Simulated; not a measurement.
## (Ga,In)As: Ga₅In₃As₈

A 16-atom cell of (Ga,In)As started in the zinc blende structure, site fractions Ga 0.625, In 0.375, short-range order -0.07 in the first shell of the mixed sites (0 is random, a negative value favours unlike neighbours), space group R3m at the end, an ordered arrangement that its symmetry holds.

The mixing enthalpy is taken against the end members in the zinc blende type, relaxed in the same cell and mesh.

Level of theory: PBE (plane waves to 420 eV, PAW). Scalar-relativistic, without spin–orbit coupling; PBE gaps are too small against experiment. Its k-point mesh 4×4×4, Fermi–Dirac width 0.01 eV.

* **volume per atom**: 25.92 Å³
* **As–Ga bonds**: 2.525 Å on average, from 2.464 to 2.567 (20)
* **As–In bonds**: 2.631 Å on average, from 2.609 to 2.654 (12)
* **mixing enthalpy per site of the mixed sublattice**: 52 meV
* **departure of the mean lattice parameter from Vegard's line**: under 0.15 %, inside the noise of the relaxations
* **PBE gap over the mesh and listed points off it**: closed or nearly so

```
CELL_PARAMETERS angstrom
     -0.00514     5.92177     5.92177
      5.91663     0.00000     5.91663
      5.91663     5.91663     0.00000
ATOMIC_POSITIONS crystal
  Ga 0.99959 0.99978 0.00085
  Ga 0.99959 0.99978 0.49978
  Ga 0.00122 0.49959 0.99959
  Ga 0.99959 0.50085 0.49978
  In 0.49916 0.00114 0.99985
  Ga 0.49941 0.00020 0.50020
  In 0.49916 0.49985 0.99985
  In 0.49916 0.49985 0.50114
  As 0.11125 0.12967 0.12954
  As 0.12462 0.12513 0.62513
  As 0.11125 0.62954 0.12954
  As 0.11125 0.62954 0.62967
  As 0.63457 0.11518 0.13506
  As 0.63457 0.11518 0.61518
  As 0.64107 0.61964 0.11964
  As 0.63457 0.63506 0.61518
```
